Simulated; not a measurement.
Structures of equal composition on the (0001) surface of 4H silicon carbide (Si plane on top): (√3x√3)R30° B adatom at H3; (√3x√3)R30° B adatom at T4. The slabs share one bottom face, and each structure is named by its start. These are constructed structures in small cells; real faces may alloy, dewet or reconstruct in larger ones, and not all known structures of the face are among them. Slabs of about 10 Å, Fermi-Dirac smearing of 0.025 eV. Bottom of the slabs: H caps. Relaxed from the named starts with such symmetry as they have, on meshes of like density; energies extrapolated to zero smearing; spin only where a row says so; no spin-orbit coupling, no U. Brackets mark spin-polarised runs, whose order is one that fits the cell. Where a second, spin-polarised start was run, the lower counts.

Level of theory: PBE (plane waves to 420 eV, PAW).

Put the candidates in order of energy per 1x1 cell, lowest first, for PBE.

(√3x√3)R30° B adatom at T4 (0.000 eV, gap 2.42 eV on the mesh), (√3x√3)R30° B adatom at H3 (0.557 eV, gap 1.21 eV on the mesh)
